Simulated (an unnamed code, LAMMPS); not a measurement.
**Σ99 (1 1 14) [1-10] symmetric tilt, annealed from start 1, in Si (diamond structure)**

Cell 54.43 × 15.47 × 26.09 Å, Si1056, 1056 atoms. Prepared with LAMMPS with modified Tersoff potential of Kumagai et al. (Si.tersoff.mod): 40 ps at 1250 K, cooling over 40 ps and minimisation with the cell free along the normal, at the potential's lattice parameter; then scaled to the PBE one. 

That structure was relaxed on with PBE, support functions at accuracy medium on the grid of 420 eV (unnamed code). Basis: localised support functions (accuracy medium) on a full density matrix. k-points: zone centre alone; occupations: Fermi-Dirac, 0.020 eV; spin polarisation not allowed. No spin-orbit coupling.

The relaxation was stopped after a set number of steps, with force components up to 0.143 eV/Å left.

### Question
What does DFT change in the classical structure?

### Answer
The energy falls by 8.5 meV an atom over 14 steps; atoms move by 0.102 Å root mean square, 0.89 Å at most.
| quantity | classical minimum | after DFT steps |
|---|---|---|
| 3-fold atoms (%) | 0.3 | 0.4 |
| 4-fold atoms (%) | 95.7 | 96.6 |
| 5-fold atoms (%) | 3.9 | 3.0 |
| 6-fold atoms (%) | 0.1 | 0.0 |
| spread of bond angles (°) | 8.9 | 8.5 |
| energy over the crystal(s), each by its own level (eV/atom) | 0.103 | 0.090 |
